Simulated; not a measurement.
# Effect of Cr on a Te site, symmetric start on GeTe

Base system: a 12-atom supercell of GeTe (space group R3m, No. 160; a = 4.1870 Å, c = 11.0604 Å (hexagonal axes); layered) at its relaxed geometry.

One thing is altered: a neutral Cr on a Te site, symmetric start, atoms relaxed at fixed cell.

The values are results of an electronic-structure code, r2SCAN, PAW, cutoff 500 eV, scalar-relativistic without spin-orbit coupling, not measurements. k-mesh 4×4×4 (Γ-centred); smearing 0.01 eV (Fermi–Dirac).

```tsv
quantity	base	changed	shift
pressure	0.0 GPa	-2.5 GPa	-2.5 GPa
energy gained by relaxation	–	0.35 eV	–
largest displacement of a host atom from its site in the perfect cell	–	0.41 Å	–
shift of the substituted atom off its lattice site	–	0.43 Å	–
```

Final structure:

```xyz
12
Lattice="6.2805 1.2087 3.6868 -6.2805 1.2087 3.6868 -2.0935 -6.0434 3.6868" Properties=species:S:1:pos:R:3 pbc="T T T"
Ge    -4.1477    -2.6318     6.1228
Ge    -0.2166     0.1468     2.3744
Ge     0.0813    -2.5159     6.3564
Ge    -2.1176     1.3537     6.4378
Ge     4.0982    -2.4484     6.3278
Ge     2.3204     1.2848     6.0079
Cr    -4.1741    -4.7687     4.4585
Te    -6.2495    -1.2043     4.9730
Te    -0.0284    -4.8809     4.8820
Te    -2.0890    -1.1805     5.0299
Te    -2.0914    -3.6781     8.5791
Te     2.0534    -1.2330     4.8129
```

The magnetic state is the one reached from the starting moments; the real material's order can differ, and small cells can't hold many antiferromagnetic ones. The cell is small, so the values are those of an ordered compound at a high defect concentration; dilute-limit values will differ. A case with no gap was solved on a k-mesh chosen for an insulator, which is coarse for it. The defect started on the symmetric site and kept its symmetry, so it may sit on a saddle. No dispersion term is included, though the crystal is made of layers, chains or molecules, so its spacings can come out too wide. The defect cell is spin-polarised and ends with 4.2 μB, a fractional moment that hangs on the mesh and smearing.
